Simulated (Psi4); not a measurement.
Psi4 1.11, PBE0/def2-svp, scf_type pk: Al2(mu-F)2(Cl)4 ([F][Al]([Cl])[Cl].[F][Al]([Cl])[Cl]), 8 atoms. The geometry is a generated start, not checked to be a minimum at this level.

```yaml
task: energy
method: pbe0
basis: def2-svp
memory: 7 GB
e_convergence: 1e-08
d_convergence: 1e-07
guess: auto, which took SAD (default)
diis_max_vecs: 10 (default)
scf_initial_accelerator: adiis (default)
dft_radial_points: 75 (default)
dft_spherical_points: 302 (default)
basis_functions: 136
grid_points: 168679
```

```xyz
8

Al     1.4707    -0.0180    -0.0030
Al    -1.4572     0.0158     0.0037
F     -0.0091     1.1652    -0.0003
Cl     2.1825    -0.0016     1.8778
Cl     2.1617    -0.0111    -1.8921
F      0.0056    -1.1553     0.0053
Cl    -2.1772     0.0040     1.8852
Cl    -2.1770     0.0011    -1.8767
```

The reference run uses exact four-centre integrals (scf_type = pk). Single runs; times are not shown.

Settings tried, all else as in the reference:
- scf_type = direct, screening = csam (default), ints_tolerance = 1e-05
- scf_type = direct, screening = csam (default), ints_tolerance = 1e-09
- scf_type = direct, screening = density, ints_tolerance = 1e-07
- scf_type = direct, screening = density, ints_tolerance = 1e-05
- scf_type = direct, screening = density, ints_tolerance = 1e-09
- scf_type = direct, screening = csam (default), ints_tolerance = 1e-07

Which settings reproduce the reference to 1.0 meV/atom in energy?

Within it: scf_type = direct, screening = csam (default), ints_tolerance = 1e-09; scf_type = direct, screening = density, ints_tolerance = 1e-09; scf_type = direct, screening = density, ints_tolerance = 1e-07; scf_type = direct, screening = csam (default), ints_tolerance = 1e-07. Outside: scf_type = direct, screening = density, ints_tolerance = 1e-05; scf_type = direct, screening = csam (default), ints_tolerance = 1e-05.

```tsv
setting	energy against the reference
scf_type = direct, screening = csam (default), ints_tolerance = 1e-09	under 0.001 meV/atom
scf_type = direct, screening = density, ints_tolerance = 1e-09	under 0.001 meV/atom
scf_type = direct, screening = density, ints_tolerance = 1e-07	+0.0066 meV/atom
scf_type = direct, screening = csam (default), ints_tolerance = 1e-07	+0.041 meV/atom
scf_type = direct, screening = density, ints_tolerance = 1e-05	−2.4 meV/atom
scf_type = direct, screening = csam (default), ints_tolerance = 1e-05	−3.2 meV/atom
```

Total energies are compared; such shifts often cancel in part in energy differences. The tolerance is a choice made for this comparison.
